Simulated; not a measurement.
Consider a 16-atom cell of Cd(S,Se) started in the wurtzite structure, site fractions S 0.750, Se 0.250, short-range order -0.11 in the first shell of the mixed sites (0 is random, a negative value favours unlike neighbours), space group Pmc2_1 at the end, an ordered arrangement that its symmetry holds. Its start:

```
CELL_PARAMETERS angstrom
      8.50646     0.00000     0.00000
      0.00000     7.36665     0.00000
      0.00000     0.00000     6.93603
ATOMIC_POSITIONS crystal
  Cd 0.00000 0.32035 0.99079
  Cd 0.50000 0.33468 0.00167
  Cd 0.26015 0.83897 0.00515
  Cd 0.73985 0.83897 0.00515
  Cd 0.26015 0.16103 0.50515
  Cd 0.73985 0.16103 0.50515
  Cd 0.50000 0.66532 0.50167
  Cd 0.00000 0.67965 0.49079
  Se 0.00000 0.33072 0.37660
  S  0.50000 0.33504 0.37400
  S  0.25358 0.83354 0.37532
  S  0.74642 0.83354 0.37532
  S  0.25358 0.16646 0.87532
  S  0.74642 0.16646 0.87532
  S  0.50000 0.66496 0.87400
  Se 0.00000 0.66928 0.87660
```

The mixing enthalpy is taken against the end members in the wurtzite type, relaxed in the same cell and mesh.

Values marked by level come from PBE (plane waves to 420 eV, PAW); HSE06 (plane waves to 420 eV, PAW). Geometries and values that name no level are of the first. Spin–orbit coupling is left out; PBE gaps are too small against experiment. Its k-point mesh 3×4×4, Fermi–Dirac width 0.01 eV. HSE06 ran on meshes of its own (2×3×3); its edges and gaps are taken over the mesh and over extra points off it, mostly where PBE has its edges.

```csv
end member,weight,volume per atom (Å³),PBE gap (eV)
CdS,0.750,25.99,1.12
CdSe,0.250,29.76,0.54
```

**Question.** Predict the alloy's volume, bond lengths, mixing enthalpy and gap.

**Answer.** The volume per atom comes out as 26.91 Å³ and the Cd–S bonds is 2.571 Å on average, from 2.566 to 2.577 (24). The Cd–Se bonds is 2.671 Å on average, from 2.668 to 2.674 (8), the mixing enthalpy per site of the mixed sublattice comes out as 5 meV and the departure of the mean lattice parameter from Vegard's line comes out as under 0.15 %, inside the noise of the relaxations. The PBE gap over the mesh and listed points off it is 0.95 eV and the HSE06 gap (2×3×3 mesh) comes out as 1.94 eV. The gap bowing from this cell (PBE) is 0.1 eV.
